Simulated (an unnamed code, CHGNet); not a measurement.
**TaN (P-6m2, No. 187, 2 atoms in the cell; start mp-1459; a measured phase of this formula has another space group): properties by level of theory**

```tsv
level (code)	lattice parameter a (Å)	lattice parameter c (Å)
CHGNet-r²SCAN	2.942	2.888
LDA (unnamed code)	2.907	2.851
PBE (unnamed code)	2.950	2.898
r²SCAN0 (unnamed code)	2.922	2.871
```

Caveats: the relaxation could not lower the start's symmetry, so the cell can be a saddle point above a distorted one (CHGNet-r²SCAN, LDA, PBE, r²SCAN0). The unnamed code's density-functional and Hartree–Fock values are scalar-relativistic unless marked +SOC, with PAW data made under PBE.

The computed numbers hold no vibrational or temperature effects.

A start named mp-… is a Materials Project structure, which need not be a measured phase.

The unnamed code is a first-principles code.
